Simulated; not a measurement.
```
CELL_PARAMETERS angstrom
      3.88627     0.00000     0.00000
     -1.94314     3.36561     0.00000
      0.00000     0.00000     6.39975
ATOMIC_POSITIONS crystal
  Zn 0.33333 0.66667 0.00089
  Zn 0.66667 0.33333 0.50089
  Se 0.33333 0.66667 0.37411
  Se 0.66667 0.33333 0.87411
```

The cell is a database entry relaxed within its symmetry; it need not be the phase found at ambient conditions. The polar cell is relaxed at 5 GPa. The structure is held there; whether it is the stable one at that pressure was not tested.

Give the diagonal Born effective charges atom by atom and the electronic dielectric tensor from linear response, PBEsol density-functional theory (plane waves, PAW).


```json
[
 {"atom": "Zn1", "Z*xx": "1.83", "Z*yy": "1.83", "Z*zz": "1.95"},
 {"atom": "Zn2", "Z*xx": "1.83", "Z*yy": "1.83", "Z*zz": "1.95"},
 {"atom": "Se3", "Z*xx": "-1.83", "Z*yy": "-1.83", "Z*zz": "-1.95"},
 {"atom": "Se4", "Z*xx": "-1.83", "Z*yy": "-1.83", "Z*zz": "-1.95"}
]
```

ε∞ diagonal: 7.1, 7.1, 7.2. The program warned that the k mesh resolves the field response only roughly, so the permittivities are not converged. Away from Γ the polar cell without biaxial strain shows no imaginary mode on a 2×2×2 mesh.

The program is an electronic-structure code.
